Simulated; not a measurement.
Defect migration in K2GeF6 (P-3m1): F vacancy, charge state +1. Computed with PBE, PAW (plane waves to 420 eV).

Cell of 72 host sites held at the relaxed PBE lattice; the Γ point alone; Fermi-Dirac width 0.01 eV, spin-restricted; finite-size errors left in. Static, classical nuclei. The charge state is imposed; whether it is stable for some Fermi level was not computed. Forms of the defect that were not tried may lie lower.

Barriers: single points on a 2×2×2 k-point mesh shifted by half a step along c at the bands' geometries.

The step: one F atom jumps into the vacancy from a nearby F site (strongly reconstructed ends). Atoms about the jump, Cartesian Å from the middle of the jump, before and after:

```tsv
atom	x0	y0	z0	x1	y1	z1
F1	0.02	-0.70	-1.29	-0.02	0.70	1.29
Ge2	1.49	-0.26	2.43	1.28	-0.05	2.34
Ge3	1.33	0.02	-2.36	1.61	-0.05	-2.45
F4	1.40	-1.51	1.19	1.25	-1.54	1.27
F5	1.33	1.53	-1.31	1.56	1.54	-1.60
F6	2.84	0.57	1.58	2.60	0.74	1.34
F7	0.09	-1.01	3.28	-0.02	-0.81	3.40
F8	0.59	1.26	2.40	1.25	1.44	3.41
F9	1.30	-1.52	-3.37	1.56	-1.64	-3.30
F10	2.67	-0.72	-1.36	2.65	-0.76	-1.21
F11	0.02	0.77	-3.42	-0.16	-0.07	-2.42
K12	-1.63	1.65	-1.09	-1.68	1.68	-0.89
K13	-1.61	-1.90	0.94	-1.60	-1.80	1.07
K14	1.35	3.45	0.87	1.36	3.32	0.96
```

Task: Where do these atoms stand at the saddle point, and how high is it?

Result: 
```csv
atom,x,y,z
F1,0.51,0.07,0.15
Ge2,1.38,-0.22,1.87
Ge3,1.41,0.14,-2.01
F4,1.78,-1.87,1.21
F5,1.85,1.75,-1.37
F6,2.90,0.53,1.21
F7,-0.16,-0.87,2.58
F8,0.88,1.42,2.46
F9,0.69,-1.49,-2.23
F10,2.88,-0.63,-1.32
F11,-0.16,0.81,-2.56
K12,-1.78,1.79,-0.80
K13,-1.75,-1.90,0.81
K14,1.42,3.45,0.83
```
It lies 0.23 eV above the start and 0.23 eV above the end. The saddle point's order was not checked.
